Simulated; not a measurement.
## KF: response to strain

The reference is KF in the rock salt structure (space group Fm-3m, No. 225).

```xyz
2
Lattice="0.0000 2.7104 2.7104 2.7104 0.0000 2.7104 2.7104 2.7104 0.0000" Properties=species:S:1:pos:R:3 pbc="T T T"
K      0.0000     0.0000     0.0000
F      2.7104     2.7104     2.7104
```

Cartesian axes are those of the cell as printed.

Strains are applied to the cell and any free atomic positions relax.

Computed with Kohn–Sham DFT with the PBE functional, run with PAW and 420 eV plane waves, no SOC.

Notes on the quantities. energy relative to the base: free energy F.

```csv
uniaxial strain ε_zz (%),energy relative to the base (meV/atom)
-3,3.8
-2.5,2.6
-2,1.6
-1.5,0.9
-1,0.4
-0.5,?
0,0.0
```

Fit ΔE = Aε² + Bε³ (ε in %) to the rows shown and predict the withheld row.

Least squares on the printed values gives A = 0.371 and B = -0.017 meV/atom (largest residual 0.0 meV/atom); this predicts 0.1 meV/atom, and the run gives 0.1 meV/atom, in agreement.

Stability against distortions was not tested.
